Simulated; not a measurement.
**Effect of tensor shear ε_xy = +1.71 % on AlN**

The reference is AlN in the zinc blende structure (space group F-43m, No. 216; a = 4.3777 Å). Axes: x, y, z lie along the cube axes.

The change: tensor shear ε_xy = +1.71 % (engineering shear γ = 0.0342), atoms relaxed at fixed cell.

All numbers come from plane-wave PAW DFT at the PBEsol level (unnamed code 420 eV), no spin-orbit coupling. Γ-centred 13×13×13 mesh, Fermi–Dirac width 0.05 eV.

| quantity | base | changed | shift |
|---|---|---|---|
| volume per atom | 10.49 Å³ | 10.48 Å³ | -0.003 Å³ |
| space group | F-43m (No. 216) | Imm2 (No. 44) | – |
| shortest interatomic distance | 1.896 Å | 1.887 Å | -0.009 Å |
| energy relative to the base (free energy F) | 0 meV/atom | +6.9 meV/atom | +6.9 meV/atom |
| band gap | 3.19 eV | 3.01 eV | -0.18 eV |
| gap character | – | indirect, Γ → X | – |
| smallest direct gap | 4.06 eV | 3.88 eV | -0.18 eV |
| valence-band top at Γ (three highest levels, from the VBM) | – | 0.00, -0.16, -0.29 eV | – |
| valley order (the lowest conduction-band minima on the path, energy above the VBM, named in the base's zone) | X along ⟨100⟩ 3.19 eV; Γ 4.06 eV | X along [001] 3.01 eV; X along [010] 3.03 eV; Γ 3.88 eV | – |
| stress (xx, yy, zz, yz, xz, xy; compression positive) | – | (0.14, 0.14, -0.09, 0.00, 0.00, -6.13) GPa | – |

Final structure:

```yaml
crystal:
  lattice:
    - [0.03743, 2.18887, 2.18887]
    - [2.18887, 0.03743, 2.18887]
    - [2.22630, 2.22630, 0.00000]
  atoms:
    - { symbol: Al, position: [0.00242, 0.00242, 0.99758] }
    - { symbol: N, position: [0.24758, 0.24758, 0.25242] }
```

The cells carry an imposed strain or load. No phonon test of stability was made. This is not the structure that AlN has at room temperature and ambient pressure. Labels are those of the standard path for the cell's own space group.
